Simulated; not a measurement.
AlSb under load (space group Imm2), r2SCAN with spin-orbit coupling, rigid bands run with an electronic-structure code. Condition of this run: uniaxial stress along [110] of -1 GPa (compression positive) (the target of the relaxation). Band gap 1.21 eV, N_c = 1.63e19 cm⁻³ and N_v = 5.63e18 cm⁻³ at 300 K, conductivity masses along y (a = (0.02, 3.11, 3.07) Å; b = (3.11, 0.02, 3.07) Å; c = (3.13, 3.13, 0.00) Å) of 0.254 mₑ (electrons) and 0.370 mₑ (holes). Take k_BT = 0.02585 eV.

Q: A film of it is 8 nm thick, with its normal along the direction named. Estimate the confinement energies in an infinite well.

A: ħ²π²/(2m t²) = 0.376 eV·nm²/(m/mₑ × t²) gives 23.1 meV for electrons and 15.9 meV for holes, so the gap would widen to about 1.25 eV. Finite barriers and nonparabolic bands lower this, and with several valleys or bands the heaviest mass along the normal sets the lowest level, not this average.

Q: What built-in voltage has an abrupt junction with N_A = 1e17 and N_D = 1e18 cm⁻³, all dopants ionised?

A: V_bi = E_g/e − (k_BT/e) ln(N_c N_v/(N_A N_D)) = 1.21 − 0.02585 × 6.82 = 1.03 V, for the computed gap.

Q: Find the intrinsic carrier density and the intrinsic Fermi level.

A: n_i = √(N_c N_v) exp(−E_g/2k_BT) = 9.58e18 × exp(−23.40) = 6.6e8 cm⁻³. The level lies (k_BT/2) ln(N_v/N_c) = -14 meV from mid-gap (positive towards the conduction band). Each 0.1 eV added to the gap lowers n_i by a factor of 6.9.

Rigid bands with the computed gap; masses take one relaxation time for all states.
